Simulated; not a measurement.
Consider TiPt in the CsCl type structure (space group Pm-3m, No. 221; a = 3.141 Å; relaxed with 0.1 eV smearing). Axes: x, y, z lie along the cube axes.

Method: PBEsol (PAW, without spin-orbit coupling).

Now apply this change: uniaxial strain ε_zz = +3.07 %, all other strain components held at zero, atoms relaxed at fixed cell.

**Question.** What happens to the energy relative to the base?

**Answer.** The energy increases by 7.3 meV/atom.

**Question.** Estimate the effect on the stress.

**Answer.** The stress (xx, yy, zz, yz, xz, xy; compression positive) amounts to (-6.2, -6.2, -4.9, 0.0, 0.0, 0.0) GPa.

The stress grows more across the strain axis than along it, which points to C12 > C11: the cubic cell is held by symmetry and is elastically unstable against a volume-conserving tetragonal distortion. The CsCl type is the high-temperature phase of TiPt. Phonons were not computed. The final runs are not spin-polarised.
